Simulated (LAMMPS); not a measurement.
Chemical order in Pd (fcc) with 50 % of Pd sites Pt, bulk, by atom swaps with MD.

All values are model results, not measurements: classical MD, pair style eam, the elements' _u3.eam files (universal-3 set of Foiles, Baskes and Daw); code LAMMPS.

```
T (K)  Warren-Cowley parameter Pd-Pt, first shell (negative: neighbours more often than at random; error set to 0.002 at least)  energy change
-----  ------------------------------------------------------------------------------------------------------------------------  -------------
580                                                                                                               0.095 ± 0.003    -4 meV/atom
970                                                                                                               0.053 ± 0.003     0 meV/atom
1350                                                                                                              0.042 ± 0.003    -3 meV/atom
```

Uncertainties are statistical and leave out the potential's own error. The energy changes are differences between thermal averages in an 864-atom cell, with noise of a few meV/atom, so they show no trend with temperature.
